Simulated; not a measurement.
Functionals compared on the (100) surface of tetragonal CuAl2 in its 1x1 cell (cut with top plane 2 Al, bottom plane 2 Al), outermost plane spacing 1.11 Å in the ideal cut, with 4 Al a cell over the bulk's ratio, in the program (plane waves, PAW). The structure was relaxed with PBE; the other rows are single points on it. Cutoff 420 eV (500 eV for r2SCAN).

Model: 22-atom slab, Al16Cu6, 10.2 Å thick at the start (thin: gaps and levels are the slab's own), 8x6x1 mesh, Fermi-Dirac 0.1 eV, dipole correction, all atoms relaxed; start symmetry kept, larger cells not searched; no spin, no spin-orbit, no U. These notes are the PBE run's.

```tsv
functional	work function of the top face (eV)	rough cost of the single point
PBE	4.41	–
LDA	4.56	roughly 2.3 core-minutes
PBEsol	4.46	very roughly 2.5 core-minutes
RPBE	___	about 2.5 core-minutes (a rough figure)
r2SCAN	4.50	around 5 core-minutes (rough)
```

Q: What belongs in the gaps?

A: 
- RPBE, work function of the top face (eV): 4.35

The program is a code for electronic structure.
